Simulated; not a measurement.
## TlBiS2: response to strain

Start from TlBiS2 (space group R-3m, No. 166; a = 4.085 Å, c = 21.696 Å (hexagonal axes)).

Strains are applied to the cell and any free atomic positions relax.

Computed with PBEsol, PAW, 420 eV (scalar-relativistic without spin-orbit coupling).

Notes on the quantities. energy relative to the base: free energy F.

| isotropic strain (%) | energy relative to the base (meV/atom) |
|---|---|
| 0 | 0.0 |
| 0.6 | 1.2 |
| 1.2 | 4.8 |
| 1.8 | ? |
| 2.4 | 18.5 |
| 3 | 28.3 |

Fit ΔE = Aε² + Bε³ (ε in %) to the rows shown and predict the withheld row.

Least squares on the printed values gives A = 3.47 and B = -0.11 meV/atom (largest residual 0.0 meV/atom); this predicts 10.6 meV/atom, and the run gives 10.6 meV/atom, in agreement.

Whether these cells are dynamically stable was not tested.
